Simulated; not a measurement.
Start of a relaxation of TiS2 on TiSe2 (TiSe2 octahedral (1T); TiS2 octahedral (1T); facing atoms over hollows or bridges; layers strained to one cell):

```xyz
6
Lattice="3.4830 0.0000 0.0000 -1.7415 3.0163 0.0000 0.0000 0.0000 27.0600" Properties=species:S:1:pos:R:3 pbc="T T T"
Se     1.7415     1.0054     9.0000
Ti     0.0000     0.0000    10.5500
Se     0.0000     2.0109    12.1000
S      1.7415     1.0054    15.2000
Ti     0.0000     2.0109    16.6300
S      0.0000     0.0000    18.0600
```

Level of theory: PBE+D3(BJ) (plane waves to 420 eV, PAW). No spin–orbit coupling; the runs are not spin-polarised. Its k-point mesh 15×15×1, Fermi–Dirac width 0.05 eV. A dipole correction is on.

Held fixed: the whole cell; free forces relaxed under 0.012 eV/Å.

Problem. What does it relax into, and how much energy is released?

Solution. The energy falls by 0.038 eV, and the end has space group P3m1, which the start had and the run cannot lower; the largest move of an atom within the cell is 0.170 Å (S6).

```xyz
6
Lattice="3.4830 0.0000 0.0000 -1.7415 3.0163 0.0000 0.0000 0.0000 27.0600" Properties=species:S:1:pos:R:3 pbc="T T T"
Se     1.7415     1.0054     9.1063
Ti     0.0000     0.0000    10.6800
Se     0.0000     2.0109    12.2288
S      1.7415     1.0054    15.1233
Ti     0.0000     2.0109    16.5119
S      0.0000     0.0000    17.8897
```
